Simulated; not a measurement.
# What uniaxial strain ε_xx = −0.58 % does to SrTe

Take SrTe in the rock salt structure (space group Fm-3m, No. 225; a = 6.607 Å) as the base. Axes: x, y, z lie along the cube axes.

One thing is altered: uniaxial strain ε_xx = −0.58 %, all other strain components held at zero, atoms relaxed at fixed cell.

All numbers come from PBEsol, PAW, 420 eV (without spin-orbit coupling). Settings: 9×9×9 k-points, 0.05 eV Fermi–Dirac smearing.

The energy goes up by 0.3 meV/atom and the pressure (mean of the normal stresses, compression positive) goes from zero to 0.21 GPa. The band gap decreases by 0.02 eV, from 1.57 eV to 1.55 eV and the gap character comes out as indirect, Γ → M. The smallest direct gap drops by 0.02 eV, from 2.33 eV to 2.31 eV and the electron mass remains 1.3 mₑ along k, 0.24 mₑ across (at X). The valence-band top at Γ (three highest levels, from the VBM) changes from 0.00, 0.00, 0.00 eV to 0.00, -0.01, -0.01 eV and the stress (xx, yy, zz, yz, xz, xy; compression positive) comes out as (0.52, 0.06, 0.06, 0.00, 0.00, 0.00) GPa.

Final structure:

```xyz
2
Lattice="0.0000 3.3033 3.3033 3.2842 0.0000 3.3033 3.2842 3.3033 0.0000" Properties=species:S:1:pos:R:3 pbc="T T T"
Sr     0.0000     0.0000     0.0000
Te     3.2842     3.3033     3.3033
```

With Te present, leaving out spin-orbit coupling can change the band edges. Effective masses come from finite differences of ±0.01 Å⁻¹. Along k means along the line from Γ to the band edge. Whether these cells are dynamically stable was not tested. k-point labels follow each cell's own Brillouin zone.
